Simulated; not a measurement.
# SrNiF6 (space group R-3m, No. 166; non-magnetic)

```cif
data_F18Ni3Sr3
_chemical_formula_sum 'Sr3 Ni3 F18'
_space_group_name_H-M_alt 'R-3m :H'
_space_group_IT_number 166
_space_group_name_Hall '-R 3 2"'
_cell_length_a 7.13490
_cell_length_b 7.13490
_cell_length_c 6.57950
_cell_angle_alpha 90.000
_cell_angle_beta 90.000
_cell_angle_gamma 120.000
loop_
_atom_site_label
_atom_site_type_symbol
_atom_site_symmetry_multiplicity
_atom_site_Wyckoff_symbol
_atom_site_fract_x
_atom_site_fract_y
_atom_site_fract_z
_atom_site_occupancy
Sr1 Sr 3 b 0.00000 0.00000 0.50000 1
Ni1 Ni 3 a 0.00000 0.00000 0.00000 1
F1 F 18 h 0.11471 0.22942 0.16406 1
```
(The calculation used a cell of 8 atoms; values per cell refer to that cell.)

Method: PBEsol+U (U_eff on d states: Ni 6.20 eV), PAW, cutoff 420 eV, spin-orbit coupling left out. Γ-centred 7×7×7 mesh, Fermi–Dirac width 0.05 eV.

The volume per atom comes out as 12.09 Å³. The density comes out as 4.47 g/cm³. The band gap comes out as 1.68 eV, direct at Γ and the lowest conduction-band minima above the VBM is Γ 1.68 eV; T (1/2, 1/2, 1/2) 1.71 eV; F (1/2, 1/2, 0) 1.75 eV. The total energy comes out as -1762.436 eV/atom (σ→0; compares only within this code and set-up).

Whether these cells are dynamically stable was not tested. Starting moments died away, wholly or in part, for the base; another magnetic solution may exist. All final runs are without spin polarisation. The U values are a database's picks, fitted on other projectors than the ortho-atomic ones used here.
